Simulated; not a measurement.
A periodic model of amorphous In9Ga9Zn9O37Li2:

```
CELL_PARAMETERS angstrom
     10.01423     0.22073    -0.25691
      0.22073     8.59031     0.09049
     -0.25691     0.09049     9.52667
ATOMIC_POSITIONS crystal
  In 0.80915 0.71793 0.07395
  In 0.37131 0.76406 0.84323
  In 0.53392 0.03942 0.53782
  In 0.71164 0.35177 0.23936
  In 0.19686 0.52158 0.13925
  In 0.51706 0.49028 0.51457
  In 0.70898 0.76025 0.39623
  In 0.68212 0.48492 0.85225
  In 0.31959 0.79402 0.46113
  Ga 0.47429 0.63333 0.17873
  Ga 0.16882 0.47680 0.51900
  Ga 0.66490 0.12467 0.91524
  Ga 0.25444 0.12367 0.00034
  Ga 0.73356 0.82485 0.77103
  Ga 0.85538 0.44525 0.54880
  Ga 0.19576 0.09319 0.67928
  Ga 0.04241 0.81725 0.29119
  Ga 0.96084 0.23991 0.03533
  Zn 0.31637 0.22983 0.36392
  Zn 0.03669 0.22479 0.36933
  Zn 0.86972 0.01293 0.46821
  Zn 0.87680 0.13894 0.72041
  Zn 0.03340 0.53901 0.83782
  Zn 0.03335 0.77899 0.63614
  Zn 0.07042 0.87167 0.94108
  Zn 0.45800 0.33439 0.03316
  Zn 0.48684 0.98527 0.17925
  O  0.31108 0.26372 0.13965
  O  0.31395 0.68286 0.26286
  O  0.45128 0.26465 0.53178
  O  0.32744 0.55606 0.59731
  O  0.05196 0.72648 0.11383
  O  0.69760 0.45716 0.63824
  O  0.52407 0.44904 0.29013
  O  0.05816 0.41225 0.00249
  O  0.33294 0.93124 0.65380
  O  0.66916 0.03891 0.72109
  O  0.01588 0.50827 0.63391
  O  0.25776 0.21511 0.82465
  O  0.85637 0.83225 0.26055
  O  0.11645 0.70877 0.45771
  O  0.88673 0.21788 0.20973
  O  0.36757 0.94306 0.00275
  O  0.57701 0.71290 0.81439
  O  0.83211 0.81395 0.59527
  O  0.38419 0.56372 0.01257
  O  0.70780 0.50997 0.06991
  O  0.60920 0.15682 0.10785
  O  0.54332 0.30215 0.85779
  O  0.53318 0.74114 0.50127
  O  0.03747 0.99652 0.72985
  O  0.14712 0.40895 0.32806
  O  0.77278 0.93209 0.95430
  O  0.79871 0.52628 0.37413
  O  0.05221 0.99907 0.39119
  O  0.08124 0.06681 0.03766
  O  0.18133 0.24206 0.53666
  O  0.85048 0.65077 0.85871
  O  0.82520 0.24956 0.88863
  O  0.68530 0.02419 0.39166
  O  0.38914 0.00816 0.35710
  O  0.59779 0.78376 0.18650
  O  0.15758 0.71877 0.82171
  O  0.88944 0.23195 0.53147
  Li 0.76432 0.03063 0.20191
  Li 0.38965 0.31213 0.72418
```

Methods: PBE, scalar-relativistic without spin-orbit coupling; r2SCAN, scalar-relativistic without spin-orbit coupling; HSE06, scalar-relativistic without spin-orbit coupling. Neutral PBE cell, which sets geometry, pressure and energy: sampling: a 2×2×2 Γ-centred mesh; Fermi-Dirac width 0.02 eV; no spin polarisation. Exact exchange is cut at the faces of this 9 Å cell, which leaves hybrid gaps a finite-size error.

The cell was made by melting and quenching with the CHGNet potential and then relaxed with DFT. O atoms were pushed apart during the dynamics, to hinder bonds among them. The hot cell started wider than the set density and was brought back towards it in steps. It is the lowest in DFT energy of 2 quenches. It is a model cell: composition and starting density were chosen by hand, and all elements were melted together. No dispersion term was used. Cooling ran many orders faster than in experiment, which tends to leave more defects and strain. A cell of this size samples the disorder only roughly. The volume was held where the preparation left it and the shape relaxed.

Q: Give the pressure and the spacing of the highest filled and lowest empty levels.

A: 
| Quantity | Result |
|---|---|
| Pressure on a 2×2×2 Γ-centred mesh | 1.58 GPa |
| Largest force and stress component on that mesh (the relaxation ran on the zone centre alone) | 0.12 eV/Å and 1.7 GPa |
| Level gap on a 2×2×2 Γ-centred mesh (PBE) | 0.93 eV |
| Level gap at the zone centre (PBE) | 0.94 eV |
| Level gap at the zone centre (r2SCAN) | 1.41 eV |
| Level gap at the zone centre (HSE06) | 2.53 eV |
| Distance between the nearest levels spread over more than a fifth of the atoms or a third of the atoms of their main element (six at least) (PBE, zone centre) | 1.08 eV |

Q: At PBE and the zone centre, how localised are the states just below and above the Fermi level (participation number: the atoms over which a state spreads)?

A: The highest filled state is spread over 7.3 atoms' worth, largest on O57, with weights by element (charge in smoothed Voronoi cells) O 0.83, Zn 0.13, Ga 0.02. The lowest empty state is spread over 59.9 atoms' worth, largest on In2, with weights by element (charge in smoothed Voronoi cells) O 0.50, In 0.21, Zn 0.15.

At PBE the levels at the filled edge of the gap are localised (band-tail or defect states).

Cut-offs for bonds: In-In 3.12 Å, In-Ga 2.90 Å, In-Zn 2.90 Å, In-O 2.74 Å, In-Li 2.99 Å, Ga-Ga 2.68 Å, Ga-Zn 2.68 Å, Ga-O 2.26 Å, Ga-Li 2.77 Å, Zn-Zn 2.68 Å, Zn-O 2.44 Å, Zn-Li 2.77 Å, O-O 1.58 Å, O-Li 2.33 Å, Li-Li 2.86 Å. Two cations that share two anions don't count as bonded, nor two that share one unless they lie closer than In-In 3.04 Å, In-Ga 2.82 Å, In-Zn 2.82 Å, In-Li 2.91 Å, Ga-Ga 2.61 Å, Ga-Zn 2.61 Å, Ga-Li 2.70 Å, Zn-Zn 2.61 Å, Zn-Li 2.70 Å, Li-Li 2.78 Å.

Added carriers, by PBE, scalar-relativistic without spin-orbit coupling on the zone centre alone. Charged cells keep the cell fixed and stand in a uniform background, with no image correction, at a width of 0.01 eV; where the count is odd the moment is locked at 1 μB, unless the neutral cell bore moments. Each starts from the undistorted neutral geometry alone. PBE's self-interaction favours spread-out carriers, so it can miss traps that a hybrid finds.

Q: What happens at PBE when the cell takes an extra electron and the atoms relax?

A: Relaxation lowers the charged cell by 0.01 eV. The largest moves are Zn25 0.05 Å, O55 0.03 Å, In9 0.03 Å, O31 0.03 Å. The level that holds the added charge spreads over 59.8 atoms' worth, most on In2 (weight 0.04): a carrier spread over the cell. No bond crosses its cut-off with a change of over 0.15 Å (metal-metal contacts aside). Made neutral again at that geometry, the cell lies +0.01 eV from the neutral start.

Q: What happens at PBE when the cell takes a hole and the atoms relax?

A: Relaxation lowers the charged cell by 0.12 eV. The largest moves are O64 0.16 Å, O57 0.15 Å, Zn19 0.14 Å, O30 0.13 Å. The level that was emptied spreads over 4.5 atoms' worth, most on O57 (weight 0.40): a localised (trapped) carrier, which neighbours of that atom can share. No bond crosses its cut-off with a change of over 0.15 Å (metal-metal contacts aside). Made neutral again at that geometry, the cell lies +0.47 eV from the neutral start (a closed shell was imposed there, with levels 0.15 eV apart, so this is an upper bound).
